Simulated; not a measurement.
```
Ga5P6Si12
1.0
    3.88951    -0.00377    -0.21384
   -0.00102     3.89341    -0.13659
   -0.13677    -0.82841    32.01600
Ga P Si
5 6 12
Direct
  0.79787   0.91776   0.16054
  0.23589   0.37406   0.07327
  0.88004   0.00406   0.33289
  0.33810   0.46086   0.24663
  0.42186   0.54719   0.41886
  0.76445   0.39652   0.11804
  0.34672   0.85433   0.03398
  0.85940   0.48286   0.29048
  0.31867   0.93968   0.20428
  0.94318   0.56923   0.46276
  0.40135   0.02610   0.37674
  0.48270   0.10984   0.54385
  0.96234   0.08886   0.50197
  0.02386   0.65224   0.62837
  0.50325   0.63094   0.58598
  0.56527   0.19480   0.71333
  0.04459   0.17347   0.67078
  0.10655   0.73740   0.79840
  0.58579   0.71608   0.75586
  0.64966   0.28008   0.88371
  0.12863   0.25868   0.84092
  0.17730   0.82185   0.96761
  0.65577   0.80176   0.92700
```

The first 11 atoms are the substrate (GaP-zb), the rest the film (Si).

Values marked by level come from PBE (plane waves to 420 eV, PAW); HSE06 (plane waves to 420 eV, PAW). Geometries and values that name no level are of the first. No spin–orbit coupling; PBE gaps are too small against experiment. Its k-point mesh 6×6×1, Fermi–Dirac width 0.05 eV. HSE06 ran on meshes of its own (6×6×6, 3×3×3); its edges and gaps are taken over the mesh and over extra points off it, mostly where PBE has its edges.

### Question
Describe the bonding at the interfaces and give the band alignment.

### Answer
A periodic stack without vacuum, silicon (0 0 1) on zinc-blende GaP (0 0 1) (film strained to the substrate, started from cuts of the bulks and a machine-learned relaxation; metallic at this level, with no gap by band count; slabs Ga5P6 and Si12, which can lie off the formulas): substrate slab Ga5P6, film Si12, surface cells [[1, 0], [1, 1]] and [[1, 0], [1, 1]], film strained by +0.7 and +0.7 %, outermost planes P/P and Si/Si as cut, which need not be the usual terminations and can put a slab off its formula.
```
Item                                                                                                                                             Value
-----------------------------------------------------------------------------------------------------------------------------  -----------------------
interface area                                                                                                                                 15.2 Å²
period                                                                                                                                         31.91 Å
heights between the nearest atoms of the two slabs at the two interfaces                                                               1.25 and 2.12 Å
P–Si contacts across the interfaces within 1.22 times the sum of covalent radii                                                         3, mean 2.27 Å
valence offset, film less substrate (PBE, at the middle of a substrate layer that carries a field)                                            +0.31 eV
valence offset, film less substrate (HSE06 edges on the PBE line-up, at the middle of a substrate layer that carries a field)                 +0.40 eV
conduction offset (HSE06 edges on the PBE line-up, at the middle of a substrate layer that carries a field)                                   -0.90 eV
spin-polarised check at this geometry                                                                                          falls back to no moment
slope of the mean potential energy in the substrate                                                                                     -9.3 MV/cm × e
```
